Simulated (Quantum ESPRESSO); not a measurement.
Quantum ESPRESSO run on CoSb₃ (Im-3, 16 atoms in the cell): self-consistent single point.

Computed with PBE, PSlibrary ultrasoft (PBE) pseudopotentials (plane waves; Quantum ESPRESSO 7.5).

```xyz
16
Lattice="-4.5266 4.5266 4.5266 4.5266 -4.5266 4.5266 4.5266 4.5266 -4.5266" Properties=species:S:1:pos:R:3 pbc="T T T"
Co     2.2633     2.2633    -2.2633
Co     2.2633     2.2633     2.2633
Co     2.2633    -2.2633     2.2633
Co    -2.2633     2.2633     2.2633
Sb    -1.5042     4.5266     3.0895
Sb     6.0308     0.0000     1.4371
Sb     1.5042     4.5266     3.0895
Sb     3.0224     0.0000     1.4371
Sb     3.0895    -1.5042     4.5266
Sb     1.4371     6.0308     0.0000
Sb     3.0895     1.5042     4.5266
Sb     1.4371     3.0224     0.0000
Sb     4.5266     3.0895    -1.5042
Sb     0.0000     1.4371     6.0308
Sb     4.5266     3.0895     1.5042
Sb     0.0000     1.4371     3.0224
```

Reference input (self-consistent single point, DFT, PBE, plane waves, PSlibrary ultrasoft (PBE) pseudopotentials): ecutwfc = 50 Ry; ecutrho = 300 Ry; occupations = smearing; smearing = fd; degauss = 0.0073499 Ry; potentials = {Co: Co.pbe-n-rrkjus_psl.1.0.0.UPF, Sb: Sb.pbe-n-rrkjus_psl.1.0.0.UPF}; K_POINTS = automatic 4 4 4 0 0 0; conv_thr = 1e-11 Ry. This run's input differs from it in these lines:

```diff
@@ -15,4 +15,4 @@
     occupations = 'smearing'
-    smearing = 'fd'
-    degauss = 0.0073499
+    smearing = 'cold'
+    degauss = 0.02205
 /
```

Output, abridged:

```
     Self-consistent Calculation

     iteration #  1     ecut=    50.00 Ry     beta= 0.70

     total energy              =    -535.95050263 Ry
     estimated scf accuracy    <       9.71981204 Ry

     iteration #  2     ecut=    50.00 Ry     beta= 0.70

     total energy              =    -535.27805539 Ry
     estimated scf accuracy    <     185.25100138 Ry

     iteration #  3     ecut=    50.00 Ry     beta= 0.70

     total energy              =    -543.30746298 Ry
     estimated scf accuracy    <       7.06090944 Ry

   [... 29 blocks of this kind left out ...]

     iteration # 33     ecut=    50.00 Ry     beta= 0.70
     Minimization algorithm failed to find Fermi energy: reverting to bisection
     Possible cause: smearing is larger than the electronic band-gap.

     total energy              =    -543.41858295 Ry
     estimated scf accuracy    <          2.9E-11 Ry

     iteration # 34     ecut=    50.00 Ry     beta= 0.70
     Minimization algorithm failed to find Fermi energy: reverting to bisection
     Possible cause: smearing is larger than the electronic band-gap.
     End of self-consistent calculation

     the Fermi energy is     7.8770 ev

!    total energy              =    -543.41858295 Ry
     estimated scf accuracy    <          2.8E-13 Ry
     smearing contrib. (-TS)   =       0.02337099 Ry
     internal energy E=F+TS    =    -543.44195395 Ry

     convergence has been achieved in  34 iterations

     Forces acting on atoms (cartesian axes, Ry/au):

     atom    1 type  1   force =     0.00000000    0.00000000    0.00000000
     atom    2 type  1   force =    -0.00000000   -0.00000000   -0.00000000
     atom    3 type  1   force =    -0.00000000   -0.00000000    0.00000000
     atom    4 type  1   force =     0.00000000    0.00000000    0.00000000
     atom    5 type  2   force =    -0.00142805    0.00000000   -0.00340973
   [... lines left out ...]

     Total force =     0.012806     Total SCF correction =     0.000000

          total   stress  (Ry/bohr**3)                   (kbar)     P=       14.59
   0.00009919   0.00000000   0.00000000           14.59        0.00        0.00
   0.00000000   0.00009919   0.00000000            0.00       14.59        0.00
   0.00000000   0.00000000   0.00009919            0.00        0.00       14.59

   JOB DONE.
```

The run converged in 34 iterations. Against the reference run the free energy rises by 8.7 meV/atom, the pressure goes from 1.64 to 1.46 GPa and the largest force goes from 0.070 to 0.095 eV/Å. The full log also holds: “c_bands:  1 eigenvalues not converged”.

The starting cell comes from a database of computed structures (which also holds hypothetical and non-ambient phases and stackings), without a prior relaxation at this level. Spin-orbit coupling is off. Spin polarisation is off.

Cost on one core of a shared machine: roughly 9 min.
